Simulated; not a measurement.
Data:

```
GaP
1.0
    3.79289     0.00000     0.00000
   -1.89644     3.28474     0.00000
    0.00000     0.00000     6.25637
Ga P
2 2
Cartesian
  0.00000   2.18982   0.00430
  1.89644   1.09491   3.13248
  0.00000   2.18982   2.34184
  1.89644   1.09491   5.47002
```

These are r2SCAN with spin-orbit coupling, rigid bands (plane waves, PAW) values and carry that method's errors. Condition of this run: hydrostatic pressure of 2.8 GPa (compression positive) (the target of the relaxation). Cell: cell and atoms relaxed with PBEsol, then loaded as said.

**Question.** Predict the electron conductivity mass (n e² τ/σ) at 300 K, by direction if it differs.

**Answer.** 0.26 (x), 0.26 (y), 0.64 (z) mₑ.

**Question.** What conductivity effective mass do dilute holes have at 300 K?

**Answer.** 0.57 (x), 0.57 (y), 0.88 (z) mₑ.

**Question.** And the band gap?

**Answer.** 1.71 eV at this level; semilocal functionals usually fall short of the measured gap.

Rigid bands, one relaxation time for all states, no polarons. Geometry: cell and atoms relaxed with PBEsol.

GaP under load (space group P6_3mc) is not the form stable at room temperature and pressure; it is a metastable, high-pressure, high- or low-temperature or hypothetical form.
